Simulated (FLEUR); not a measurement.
The end of a FLEUR log for Cs (Im-3m, 1 atom in the cell) (DFT, PBEsol, all-electron FLAPW (FLEUR), scalar-relativistic valence):

```
      Welcome to FLEUR        (www.flapw.de)
      MaX-Release 8.1          (www.max-centre.eu)

 ========== k-point set info ==========
 Selected k-point list: default-1
 k-point list type: mesh
 2 x 2 x 2
 Number of k points: 2

 ------------Calculation Setup---------------------------
 Number of basis functions:          709
 Instability in determination of fermi-level,
 doubled temperature broading to continue
 Instability in determination of fermi-level,
 doubled temperature broading to continue
 Instability in determination of fermi-level,
 doubled temperature broading to continue
 Instability in determination of fermi-level,
 doubled temperature broading to continue
 Instability in determination of fermi-level,
 doubled temperature broading to continue
 Instability in determination of fermi-level,
 doubled temperature broading to continue
 Instability in determination of fermi-level,
 doubled temperature broading to continue
 Instability in determination of fermi-level,
 doubled temperature broading to continue
 Instability in determination of fermi-level,
 doubled temperature broading to continue
 Instability in determination of fermi-level,
 doubled temperature broading to continue
 Instability in determination of fermi-level,
 doubled temperature broading to continue
 Instability in determination of fermi-level,
 doubled temperature broading to continue
 Instability in determination of fermi-level,
 doubled temperature broading to continue
 Instability in determination of fermi-level,
 doubled temperature broading to continue
 Instability in determination of fermi-level,
 doubled temperature broading to continue
 Instability in determination of fermi-level,
 doubled temperature broading to continue
 Instability in determination of fermi-level,
 doubled temperature broading to continue
 Instability in determination of fermi-level,
 doubled temperature broading to continue
 Instability in determination of fermi-level,
 doubled temperature broading to continue
 Instability in determination of fermi-level,
 doubled temperature broading to continue
 Instability in determination of fermi-level,
 doubled temperature broading to continue
**************FLEUR-Error*****************
Error message: Determination of fermi-level did not converge
Error occurred in subroutine: ef_newton
Hint: change temp. broad., set gauss = T, or use finer k mesh
Error from PE:0/1
 Last known location:
```

Main settings of its input:

Kmax: 3.8 1/bohr
GmaxXC: 15.2 1/bohr
xcFunctional: PBEs
jspins: 1
l_soc: F
mode: hist
fermiSmearingEnergy: 0.00367493 Htr
mesh (inpgen div1-3): 2 2 2
inpgen gamma flag: false
Gmax: 15.2 1/bohr
numbands: 0
maxIterBroyd: 40

What can be behind this stop?

The search for the Fermi level failed, so more iterations or gentler mixing wouldn't help. The code doubled the broadening again and again without success. With only two k-points for a metal, the coarse mesh is a likely cause, and a finer one is the first thing to try. The code's hint also names a changed broadening or gauss = T.

The starting cell has typed, rounded lattice constants, without a prior relaxation at this level. Its lattice was rescaled by up to half a per cent. Values depend on the basis (sphere radii, cutoffs, local orbitals), which need not be converged.
